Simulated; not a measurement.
# What 5 layers does to hypothetical diamond Ti

Start from Ti in the diamond structure (space group Fd-3m, No. 227; a = 5.519 Å; a hypothetical phase, not in the database extracts checked). Directions in brackets refer to the cube axes; in the slab's coordinates below, z is the layer normal.

Modification: a free-standing slab of 5 layers (10 atoms, 2 a layer) is cut normal to [110], with 15 Å of vacuum and the in-plane cell held at bulk.

Level of theory: PBEsol, no spin-orbit coupling. Settings: 12×9×1 k-points, 0.05 eV Fermi–Dirac smearing, for the changed cell.

* **Layer's space group (with vacuum)**: Pmma (No. 51)
* **Band gap**: zero (base zero)
* **Thickness between the outermost nuclei**: 5.58 Å, after relaxation

The layer didn't keep the diamond structure: atoms moved by up to 1.45 Å as it relaxed, and it collapsed into a denser arrangement. Its shortest Ti–Ti distance is 2.04 Å, against 2.39 Å in the base.

Final structure:

```xyz
10
Lattice="3.9025 0.0000 0.0000 0.0000 5.5190 0.0000 0.0000 0.0000 22.8050" Properties=species:S:1:pos:R:3 pbc="T T T"
Ti     2.9269     5.2814     8.6136
Ti     0.9756     1.6173     8.6136
Ti     4.8781     8.5401    10.0974
Ti     2.9269     3.8776    10.0974
Ti     6.8294    12.4885    11.4025
Ti     4.8781     5.4482    11.4025
Ti     8.7806    14.0591    12.7076
Ti     6.8294     9.3966    12.7076
Ti    10.7319    16.3194    14.1915
Ti     8.7806    12.6553    14.1915
```

Cost of the whole job for the changed cell (relaxation, final SCF and bands): about 23 core-minutes (a rough figure).

No phonon test of stability was made. The final runs are not spin-polarised. The diamond base has a high density of states at the Fermi level (3.5 states/eV per atom, against 1.3 in the relaxed slab) and may be magnetic at this level.
